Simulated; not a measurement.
BAs (Imm2), PBE with spin-orbit coupling, rigid bands: Condition of this run: uniaxial stress along [110] of 9.6 GPa (compression positive) (the target of the relaxation). band gap 0.82 eV, N_c = 2.37e19 cm⁻³ and N_v = 5.78e18 cm⁻³ at 300 K, conductivity masses along x (a = (-0.04, 2.35, 2.40) Å; b = (2.35, -0.04, 2.40) Å; c = (2.32, 2.32, 0.00) Å) of 0.371 mₑ (electrons) and 0.256 mₑ (holes). Take k_BT = 0.02585 eV.

Task: Find the intrinsic carrier density and the intrinsic Fermi level.

Result: n_i = √(N_c N_v) exp(−E_g/2k_BT) = 1.17e19 × exp(−15.86) = 1.5e12 cm⁻³. The level lies (k_BT/2) ln(N_v/N_c) = -18 meV from mid-gap (positive towards the conduction band). Each 0.1 eV added to the gap lowers n_i by a factor of 6.9.

Task: What built-in voltage has an abrupt junction with N_A = 1e17 and N_D = 1e17 cm⁻³, all dopants ionised?

Result: V_bi = E_g/e − (k_BT/e) ln(N_c N_v/(N_A N_D)) = 0.82 − 0.02585 × 9.53 = 0.57 V. It follows the computed gap one for one.

Task: What thermal injection velocity √(2k_BT/πm) limits a ballistic channel along the direction named?

Result: 8.83e6 cm/s for electrons and 1.06e7 cm/s for holes, a ratio of √(m_h/m_e) = 0.831, for dilute carriers.

Rigid, parabolic bands with the computed gap; masses take one relaxation time for all states. Geometry: cell and atoms relaxed with PBEsol.
